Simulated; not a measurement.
Zinc-blende LiF (model structure) was calculated with PBE-D4 (plane waves, PAW).

Settings: plane-wave cutoff 500 eV, 12×12×12 k mesh, gaussian smearing 0.02 eV, scalar-relativistic PAW data made under PBE.

Cell (relaxed at this level):

```
LiF
1.0
    0.00000     2.17039     2.17039
    2.17039     0.00000     2.17039
    2.17039     2.17039     0.00000
Li F
1 1
Direct
  0.00000   0.00000   0.00000
  0.25000   0.25000   0.25000
```

Give the computed band gap.


* **band gap**: 7.74 eV (on the SCF k mesh)

Note: the relaxation could raise the start's symmetry but not lower it, so the cell can be a saddle point.

Static lattice: no zero-point or thermal effects.

The result took roughly 20 core-seconds.

A model structure was made by putting elements into a prototype or built by hand; it is no filed structure, need not be a known phase, and can be a saddle point held by its symmetry.
